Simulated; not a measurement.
Gap of an H-capped InAs nanowire along [111], 14 atoms a period besides the caps at several levels, all on one geometry.

Levels: PBE (plane waves to 420 eV, PAW); PBE with spin-orbit coupling; r2SCAN (plane waves to 500 eV, PAW). Unmarked values and the geometry are of the first. Mesh 1×1×4. No spin polarisation. One-dimensional cell, images about 11 Å apart. An idealised model, cut from the bulk lattice. Only distortions within the start's symmetry and period were free. Values not marked SOC lack spin–orbit coupling.

| level | gap (eV) |
|---|---|
| PBE | 2.82 |
| PBE+SOC | 2.79 |
| r2SCAN | [?] |

Problem. What belongs in the gaps?

Solution. 
- r2SCAN, gap (eV): 3.22
